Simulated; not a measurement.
**MoS2: uniaxial stress, 3 GPa compression along x**

The reference is MoS$_{2}$ in the 3R-MoS2 type structure (space group R3m, No. 160; layered, stacked along the Cartesian z axis).

```
CELL_PARAMETERS angstrom
      1.57661     0.91026     5.99789
     -1.57661     0.91026     5.99789
      0.00000    -1.82051     5.99789
ATOMIC_POSITIONS crystal
  Mo 0.00002 0.00002 0.00002
  S  0.75353 0.75353 0.75353
  S  0.57975 0.57975 0.57975
```

Cartesian axes are those of the cell as printed.

The change: uniaxial stress, 3 GPa compression along x, with the cell and atoms free to relax against it.

Calculations: PBE-D3(BJ), no spin-orbit coupling, earlier PAW set. Γ-centred 12×12×12 mesh, Fermi–Dirac width 0.05 eV.

```json
[
 {"quantity": "space group", "base": "R3m (No. 160)", "changed": "Cm (No. 8)", "shift": "–"},
 {"quantity": "shortest interatomic distance", "base": "2.399 Å", "changed": "2.392 Å", "shift": "-0.007 Å"},
 {"quantity": "energy relative to the base (free energy F)", "base": "0 meV/atom", "changed": "+2.1 meV/atom", "shift": "+2.1 meV/atom"},
 {"quantity": "band gap", "base": "0.77 eV", "changed": "0.78 eV", "shift": "+0.01 eV"},
 {"quantity": "gap character", "base": "–", "changed": "indirect, A → Γ–C (56 % along)", "shift": "–"},
 {"quantity": "electron mass", "base": "–", "changed": "0.59 mₑ along x, 0.75 mₑ along y, 0.49 mₑ along z (off the special points)", "shift": "–"},
 {"quantity": "hole mass", "base": "1.0 mₑ along k, 0.59 mₑ across (at T)", "changed": "0.69 mₑ along x, 0.58 mₑ along y, 0.98 mₑ along z (at T)", "shift": "–"},
 {"quantity": "strain response (xx, yy, zz)", "base": "–", "changed": "(−1.32, +0.31, +0.26) %", "shift": "–"},
 {"quantity": "secant Young's modulus along x", "base": "–", "changed": "230 GPa", "shift": "–"},
 {"quantity": "mean lateral Poisson ratio", "base": "–", "changed": "0.22", "shift": "–"}
]
```

Masses are band curvatures over ±0.01 Å⁻¹ around the edge. Along k means along the line from Γ to the band edge. Stability under load was not tested beyond the relaxation. k-point labels follow each cell's own Brillouin zone.
